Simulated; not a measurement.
MoTe2, response to strain

Take MoTe$_{2}$ (space group P6_3/mmc, No. 194; a = 3.434 Å, c = 13.329 Å; layered, stacked along the Cartesian z axis) as the base. Axes: x lies along a and z along c of the hexagonal cell.

Strains are applied to the cell and any free atomic positions relax; under biaxial strain the out-of-plane vector relaxes too.

Calculations: Kohn–Sham DFT with the PBEsol-D3(BJ) functional, run with PAW and 420 eV plane waves, no spin-orbit coupling.

Notes on the quantities. pressure: mean of the normal stresses, compression positive.

```tsv
variant	pressure	shortest interatomic distance	out-of-plane strain
base	0.00 GPa	2.688 Å	–
biaxial strain +1.20 %, plane normal [001], relaxed out of plane	-1.35 GPa	2.695 Å	-0.58 %
biaxial strain +1.80 %, plane normal [001], relaxed out of plane	-1.98 GPa	2.699 Å	-0.88 %
biaxial strain +2.40 %, plane normal [001], relaxed out of plane	?	?	?
```

Task: Complete the table.

Result: 
- biaxial strain +2.40 %, plane normal [001], relaxed out of plane, pressure: -2.58 GPa
- biaxial strain +2.40 %, plane normal [001], relaxed out of plane, shortest interatomic distance: 2.702 Å
- biaxial strain +2.40 %, plane normal [001], relaxed out of plane, out-of-plane strain: -1.17 %

No phonon test of stability was made.
